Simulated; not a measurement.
# Converging shifted k-point meshes: P (Cm, 4 atoms in the cell)

```xyz
4
Lattice="1.6467 -5.2138 0.0000 1.6467 5.2138 0.0000 0.0000 0.0000 4.3581" Properties=species:S:1:pos:R:3 pbc="T T T"
P      1.6467     4.1533     4.0568
P      1.6467     1.0605     1.8278
P      1.6467    -1.0605     2.5303
P      1.6467    -4.1533     0.3513
```

Level of theory: PBE (plane waves, PAW).

Base settings: basis.ecutwfc = 420 eV; kpoints.mp_grid.grid = 8 8 6; hamiltonian.xc = pbe; hamiltonian.pseudopotentials = {kind: paw} (the program's default PAW files); scf.occupations.method = fermi_dirac; scf.occupations.width = 0.05 eV.

In this ladder: kpoints.mp_grid.shift = 0.5 0.5 0.5.

Only quantities that move along the ladder and can be compared are tabulated.

The starting cell has typed, rounded lattice constants, without a prior relaxation at this level. Its lattice was rescaled by up to half a per cent. One atom was moved a little off its site on purpose. The program's pressure includes its estimate of the finite-basis (Pulay) stress.

```tsv
kpoints.mp_grid.grid	free energy less the last step's (meV/atom)	pressure (GPa)	largest difference of a force vector from the last step's (eV/Å)
2 2 2	219.19	5.66	0.865
3 3 2	68.52	4.03	0.245
3 3 3	32.46	3.13	0.184
4 4 3	8.04	3.25	0.048
5 5 3	-2.21	3.06	0.043
5 5 4	4.53	2.98	0.042
6 6 4	0.77	2.97	0.034
6 6 5	1.46	3.03	0.022
7 7 5	0.04	3.01	0.019
7 7 6	0.34	3.02	0.012
8 8 6	-0.02	3.01	0.012
9 9 7	0.08	3.01	0.008
10 10 7	0.01	3.01	0.009
11 11 8	0.03	3.01	0.006
12 12 9	0.02	3.00	0.004
14 14 10	0.04	3.00	0.003
15 15 11	0.03	3.00	0.002
17 17 12	0.03	3.00	0.001
18 18 13	0.02	3.00	0.001
20 20 15	0.01	2.99	0.000
23 23 16	0.01	2.99	0.000
25 25 18	0.00	2.99	0.000
28 28 20	0.00	2.99	0.000
31 31 22	0.00	2.99	0.000
```

Coarsest kpoints.mp_grid.grid that holds the forces within 0.01 eV/Å of the last step, with all finer ones: 9 9 7; the step before is off by 0.012 eV/Å.

Coarsest kpoints.mp_grid.grid that holds the free energy within 1 meV/atom of the last step, with all finer ones: 7 7 5; the step before is off by 1.5 meV/atom.

Coarsest kpoints.mp_grid.grid that holds the pressure within 0.1 GPa of the last step, with all finer ones: 5 5 3; the step before is off by 0.26 GPa.

Keys are those of the program.
